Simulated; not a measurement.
## PBE-D3(BJ) against r2SCAN+rVV10: PbI2, isotropic strain +1.84 %

The reference is PbI2 in the CdI2 type structure (space group P-3m1, No. 164; a = 4.559 Å, c = 6.973 Å).

(Cell as relaxed with PBE-D3(BJ).)

Levels (PAW, earlier PAW set): PBE-D3(BJ) (420 eV, spin-orbit coupling left out); r2SCAN+rVV10 (500 eV, spin-orbit coupling left out).

Each level relaxes its own structure.

```
base                 PBE-D3(BJ)  r2SCAN+rVV10
-------------------  ----------  ------------
volume per atom        41.84 Å³      42.36 Å³
lattice parameter a     4.559 Å       4.560 Å
band gap                2.19 eV       2.59 eV
```

Modification: the cell is scaled by 1.0184 in all directions; the atoms relax in the strained cell.

```csv
quantity,PBE-D3(BJ),r2SCAN+rVV10
shift of the gap caused by the change,+0.09 eV,+0.08 eV
"valley order (the lowest conduction-band minima on the path, energy above the VBM, named in the base's zone)","A (0, 0, 1/2) 2.28 eV; M (1/2, 0, 0) 2.96 eV","A (0, 0, 1/2) 2.67 eV; M (1/2, 0, 0) 3.37 eV"
electron mass (principal values),"0.25, 0.25, 1.3 mₑ (at A)","0.26, 0.26, 1.6 mₑ (at A)"
largest internal atomic displacement,0.065 Å,0.066 Å
```

Both order the valleys alike. Neither level is exact; r2SCAN+rVV10 is the comparison here, not a measurement.

Spin-orbit coupling, missing from the scalar runs, can matter with I and Pb. Masses are band curvatures over ±0.01 Å⁻¹ around the edge. Whether these cells are dynamically stable was not tested.
